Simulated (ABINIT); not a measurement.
Checking a run of ABINIT on LiAg (Pm-3m, 2 atoms in the cell). The aim is a self-consistent single point with DFT, LDA (PW92), plane waves, norm-conserving pseudopotentials (PseudoDojo nc-sr-04 LDA standard).

Input as run:

```
# LiAg, PseudoDojo nc-sr-04 LDA standard
pp_dirpath "./"
pseudos "Li.upf, Ag.upf"
acell 3.1680000000 3.1680000000 3.1680000000 Angstrom
rprim
         1.0000000000    0.0000000000    0.0000000000
         0.0000000000    1.0000000000    0.0000000000
         0.0000000000    0.0000000000    1.0000000000
natom 2
ntypat 2
znucl 3 47
typat 1 2
xred
         0.0000000000    0.0000000000    0.0000000000
         0.5000000000    0.5000000000    0.5000000000
ecut 43 eV
ixc 7
occopt 7
tsmear 0.00999582
nband 16
kptopt 1
ngkpt 14 14 14
nshiftk 1
shiftk 0.5 0.5 0.5
nstep 50
tolvrs 1.0e-10
prtwf 0
prtden 0
```

The program printed (abridged):

```
 Symmetries : space group Pm -3 m (#221); Bravais cP (primitive cubic)

 -outvars: echo values of preprocessed input variables --------
            acell      5.9866523890E+00  5.9866523890E+00  5.9866523890E+00 Bohr
             ecut      1.58022099E+00 Hartree
              ixc           7
   [... lines left out ...]

 Exchange-correlation functional for the present dataset will be:
  LDA: Perdew-Wang 92 LSD fit to Ceperley-Alder data - ixc=7
 Citation for XC functional:
  J.P.Perdew and Y.Wang, PRB 45, 13244 (1992)

 Real(R)+Recip(G) space primitive vectors, cartesian coordinates (Bohr,Bohr^-1):
 R(1)=  5.9866524  0.0000000  0.0000000  G(1)=  0.1670383  0.0000000  0.0000000
 R(2)=  0.0000000  5.9866524  0.0000000  G(2)=  0.0000000  0.1670383  0.0000000
 R(3)=  0.0000000  0.0000000  5.9866524  G(3)=  0.0000000  0.0000000  0.1670383
 Unit cell volume ucvol=  2.1456166E+02 bohr^3
 Angles (23,13,12)=  9.00000000E+01  9.00000000E+01  9.00000000E+01 degrees

 getcut: wavevector=  0.0000  0.0000  0.0000  ngfft=   8   8   8
         ecut(hartree)=      1.580   => boxcut(ratio)=   2.36147

12 -1012 1 -1 1944                            pspcod,pspxc,lmax,lloc,mmax
     nproj     2     2     0

12 -1012 2 -1 1484                            pspcod,pspxc,lmax,lloc,mmax
     nproj     2     2     2

   6.68042610E+02                                ecore*ucvol(ha*bohr**3)

_setup2: Arith. and geom. avg. npw (full set) are      20.350      20.301
--- !BeginCycle
solver: {iscf: 7, nstep: 50, nline: 4, wfoptalg: 0, }
tolerances: {tolvrs: 1.00E-10, }
...

     iter   Etot(hartree)      deltaE(h)  residm     vres2
 ETOT  1  -110.55628887579    -1.106E+02 1.869E-03 1.180E+03
 ETOT  2  -112.85838819299    -2.302E+00 5.768E-04 1.014E+02
 ETOT  3  -113.04556037959    -1.872E-01 1.886E-02 7.310E-01
 ETOT  4  -113.04868276852    -3.122E-03 2.277E-04 1.177E-02
 ETOT  5  -113.04873005324    -4.728E-05 9.340E-06 1.204E-04
 ETOT  6  -113.04873040995    -3.567E-07 9.294E-08 4.263E-07
 ETOT  7  -113.04873041156    -1.616E-09 1.981E-10 2.433E-09
 ETOT  8  -113.04873041157    -9.408E-12 1.588E-12 2.067E-12
 At SCF step    8       vres2   =  2.07E-12 < tolvrs=  1.00E-10 =>converged.

 Cartesian components of stress tensor (hartree/bohr^3)
  sigma(1 1)=  6.19845825E-02  sigma(3 2)=  0.00000000E+00
  sigma(2 2)=  6.19845825E-02  sigma(3 1)=  0.00000000E+00
  sigma(3 3)=  6.19845825E-02  sigma(2 1)=  0.00000000E+00

 ----iterations are completed or convergence reached----

 reduced coordinates (array xred) for    2 atoms
       0.000000000000      0.000000000000      0.000000000000
       0.500000000000      0.500000000000      0.500000000000
 cartesian forces (eV/Angstrom) at end:
    1     -0.00000000000000    -0.00000000000000    -0.00000000000000
    2     -0.00000000000000    -0.00000000000000    -0.00000000000000
   [... lines left out ...]
 Fermi (or HOMO) energy (hartree) =   0.98356   Average Vxc (hartree)=  -0.51808
total_energy        : -1.13048730411571E+02
   [... lines left out ...]
total_energy_eV     : -3.07621239811492E+03
band_energy         : -8.76487453018341E+00
...

-Cartesian components of stress tensor (GPa)         [Pressure= -1.8236E+03 GPa]
- sigma(1 1)=  1.82364907E+03  sigma(3 2)=  0.00000000E+00
- sigma(2 2)=  1.82364907E+03  sigma(3 1)=  0.00000000E+00
- sigma(3 3)=  1.82364907E+03  sigma(2 1)=  0.00000000E+00

 Calculation completed.
```

Q: Is anything amiss in this input, and did it matter?

A: The run is not sound. The fault is an energy in the wrong unit. The cutoff was meant as 43 Ha, but the label eV makes ABINIT read it as 1.58 Ha, far too low for these pseudopotentials. To fix it, drop the label, since a bare ecut is read in Ha. The run converged in 8 iterations without an error; against the sound input the free energy goes up by 668 eV/atom and the pressure goes from -5.23 to -1824 GPa.

The sound input it was made from differs as follows (other fixes are possible):
```diff
-ecut 43 eV
+ecut 43
```

With that input, the run converged in 9 iterations: free energy E − TS -4411.43 eV; Fermi level (on the code's own zero) 6.03 eV; pressure -5.23 GPa (DFT, LDA (PW92), plane waves, norm-conserving pseudopotentials (PseudoDojo nc-sr-04 LDA standard)).

On the sound input: the starting cell comes from a database of published, mostly measured structures (it also holds non-ambient and calculated ones), without a prior relaxation at this level. With a pressure of about -5 GPa the cell is away from its equilibrium volume at this level.
